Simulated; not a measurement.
Consider CsPbBr$_{3}$ in the cubic perovskite structure (space group Pm-3m, No. 221; a = 6.0028 Å). Axes: x, y, z lie along the cube axes.

Method: PBE, PAW, 420 eV (no spin-orbit coupling).

Perturbation: biaxial strain +0.95 %, plane normal [110], relaxed out of plane (Cartesian); in-plane vectors clamped, the third vector and the atoms free.

### Question
What does the calculation give for the energy relative to the base after the change?

### Answer
The energy rises by 0.7 meV/atom.

### Question
What does the calculation give for the in-plane stress after the change?

### Answer
The mean in-plane stress (compression positive) comes out as -0.3 GPa.

### Question
What does the calculation give for the out-of-plane strain after the change?

### Answer
The out-of-plane strain is -0.88 %.

Stability against distortions was not tested. Many cubic perovskites are stable only at high temperature; tilts and polar distortions were not tested. This is not the structure that CsPbBr3 has at room temperature and ambient pressure.
